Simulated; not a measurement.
## TiB2, point defects

Base system: a 9-atom supercell of TiB₂ (space group P6/mmm, No. 191; a = 3.017 Å, c = 3.185 Å) at its relaxed geometry.

One neutral defect a cell, atoms relaxed at fixed cell.

Method: PBEsol, scalar-relativistic without spin-orbit coupling, earlier PAW set.

| case | largest displacement of a host atom from its site in the perfect cell | pressure |
|---|---|---|
| perfect supercell | – | 0.0 GPa |
| B interstitial (started 1.53 Å from the nearest host atom), symmetric start | 0.33 Å | 33.3 GPa |
| B vacancy | 0.06 Å | -0.7 GPa |
| Ti interstitial (started 1.59 Å from the nearest host atom) | (withheld) | (withheld) |
| Ti vacancy, symmetric start | 0.00 Å | -4.6 GPa |
| H interstitial (started 1.59 Å from the nearest host atom) | 0.04 Å | 7.3 GPa |

**Question.** What belongs in the blanks?

**Answer.** 
- Ti interstitial (started 1.59 Å from the nearest host atom), largest displacement of a host atom from its site in the perfect cell: 0.91 Å
- Ti interstitial (started 1.59 Å from the nearest host atom), pressure: 75.4 GPa

The cell is small, so the values are those of an ordered compound at a high defect concentration; dilute-limit values will differ. A case with no gap was solved on a k-mesh chosen for an insulator, which is coarse for it. Defects with a symmetric start kept the site's symmetry and may sit on a saddle; the others started slightly shaken. The final runs are not spin-polarised.
